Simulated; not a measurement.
# ZnGeP2, pressure series

Consider ZnGeP₂ in the chalcopyrite structure (space group I-42d, No. 122; a = 5.4467 Å, c = 10.7302 Å).

Cell and atoms are relaxed at each pressure.

All numbers come from r2SCAN (PAW, no spin-orbit coupling).

Candidates:
(a) pressure 30 GPa
(b) pressure 22.5 GPa
(c) pressure 15 GPa

For the base:

The band gap is 1.43 eV.

### Question
Order them by band gap, lowest first.

### Answer
(a) pressure 30 GPa (1.00 eV), (b) pressure 22.5 GPa (1.10 eV), (c) pressure 15 GPa (1.20 eV)

Load acts through the strain it causes; cell and atoms are relaxed under it. Stability against distortions was not tested. Competing high-pressure phases were not computed.
